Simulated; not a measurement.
Base system: LiCl in the rock salt structure (space group Fm-3m, No. 225; a = 5.1123 Å). Axes: x, y, z lie along the cube axes.

Calculations: r2SCAN (plane waves to 500 eV, PAW, scalar-relativistic without spin-orbit coupling).

Base values:

```
Quantity             Value
-------------  -----------
Gap character  direct at Γ
```

One thing is altered: compressive biaxial strain of 4.57 % in the plane normal to [110], as in epitaxy on a mismatched substrate; the out-of-plane cell vector and the atoms relax.

Problem. Predict the new energy relative to the base.

Solution. The energy rises by 19 meV/atom.

Problem. Predict the new gap character.

Solution. The gap character becomes indirect, Γ → R (base: direct at Γ).

Stability against distortions was not tested. Labels are those of the standard path for the cell's own space group.

The program is a code for electronic structure.
